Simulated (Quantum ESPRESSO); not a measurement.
Quantum ESPRESSO run on Si (R-3, 8 atoms in the cell): self-consistent single point.

Level of theory: PBE, PseudoDojo stringent norm-conserving (PBE) pseudopotentials (plane waves; Quantum ESPRESSO).

```xyz
8
Lattice="4.7132 2.7212 1.8840 -4.7132 2.7212 1.8840 0.0000 -5.4424 1.8840" Properties=species:S:1:pos:R:3 pbc="T T T"
Si    -3.2889    -0.8314     2.3565
Si     3.2889     0.8313     3.2955
Si     2.3644    -2.4326     2.3565
Si    -2.3644     2.4326     3.2955
Si     0.9245     3.2640     2.3565
Si    -0.9245    -3.2640     3.2955
Si     0.0000     0.0000     4.0290
Si     0.0000     0.0000     1.6230
```

Reference input (self-consistent single point, DFT, PBE, plane waves, PseudoDojo stringent norm-conserving (PBE) pseudopotentials): ecutwfc = 40 Ry; occupations = smearing; smearing = fermi-dirac; degauss = 0.0073499 Ry; potentials = {Si: Si.upf}; K_POINTS = automatic 6 6 6 1 1 1; conv_thr = 1e-11 Ry; mixing_beta = 0.7. This run's input differs from it in these lines:

```diff
@@ -18,2 +18,3 @@
  degauss = 0.0073499
+ nbnd = 16
 /
```

Output (repeated stretches shortened):

```
     Self-consistent Calculation

     iteration #  1     ecut=    40.00 Ry     beta= 0.70

---- Real-time Memory Report at c_bands before calling an iterative solver
           105 MiB given to the printing process from OS
            71 MiB allocation reported by mallinfo(arena+hblkhd)
------------------

 %%%%%%%%%%%%%%%%%%%%%%%%%%%%%%%%%%%%%%%%%%%%%%%%%%%%%%%%%%%%%%%%%%%%%%%%%%%%%%
     Error in routine efermig (1):
     internal error, cannot bracket Ef
 %%%%%%%%%%%%%%%%%%%%%%%%%%%%%%%%%%%%%%%%%%%%%%%%%%%%%%%%%%%%%%%%%%%%%%%%%%%%%%

     stopping ...
```

The program stopped with an error at about iteration 1. 

The starting cell comes from a database of computed structures (which also holds hypothetical and non-ambient phases and stackings), without a prior relaxation at this level.
